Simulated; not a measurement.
Surface energy of the (121) surface of alpha gallium in its 1x1 cell, outermost plane spacing 0.31 Å in the ideal cut, worked from total energies, which count from the potentials' own zero.

The numbers are results of PBEsol, at the PBE geometry (plane waves to 420 eV, PAW), not measurements.

Set-up: 36 atoms, 10.7 Å thick at the start; mesh 6x4x1; 0.1 eV smearing; dipole correction on; single point; on the structure that PBE left under its start's symmetry; no spin, no spin-orbit, no U.

```json
[
 {"quantity": "slab, Ga36", "value": "-134748.3647 eV"},
 {"quantity": "bulk cell, Ga4, on the slab's in-plane mesh", "value": "-14972.7538 eV"},
 {"quantity": "area of one face", "value": "65.396 Å²"}
]
```

### Question
What surface energy follows, as the mean over the slab's two faces?

### Answer
the slab holds N = 9 bulk cells, so E(slab) − N·E(bulk) = 6.420 eV. Divided by 2A = 130.79 Å² this is 49.1 meV/Å², and with 1 eV/Å² = 16.02 J/m², γ = 0.79 J/m².
